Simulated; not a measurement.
The reference is Mg2Ge in the anti-fluorite structure (space group Fm-3m, No. 225).

```
CELL_PARAMETERS angstrom
      0.00000     3.21059     3.21059
      3.21059     0.00000     3.21059
      3.21059     3.21059     0.00000
ATOMIC_POSITIONS crystal
  Ge 0.00000 0.00000 0.00000
  Mg 0.25000 0.25000 0.25000
  Mg 0.75000 0.75000 0.75000
```

Cartesian axes are those of the cell as printed.

All numbers come from PBE/PAW, no SOC.

Base values:

| Quantity | Value |
|---|---|
| Band gap | 0.17 eV |
| Valence-band top at Γ | 0.00, 0.00, 0.00 eV |
| Shortest interatomic distance | 2.780 Å |

Modification: a free-standing slab of 1 layer (3 atoms, 3 a layer) is cut normal to [111], with 15 Å of vacuum and the in-plane cell held at bulk.

How does this affect the gap character, band gap, valence-band top at Γ, shortest interatomic distance and change of the spacing d12 from its bulk value of 0.927 Å?

The gap character comes out as direct at Γ; the band gap grows by 0.44 eV (0.17 eV → 0.61 eV); the valence-band top at Γ (three highest levels, from the VBM) goes from 0.00, 0.00, 0.00 eV to 0.00, 0.00, -2.09 eV; the shortest interatomic distance shrinks by 0.043 Å, from 2.780 Å to 2.737 Å; the change of the spacing d12 from its bulk value of 0.927 Å amounts to -15.0 %.

Whether these cells are dynamically stable was not tested. A zero or small gap of Mg2Ge can be the functional's error rather than a property of the material. k-point labels follow each cell's own Brillouin zone.
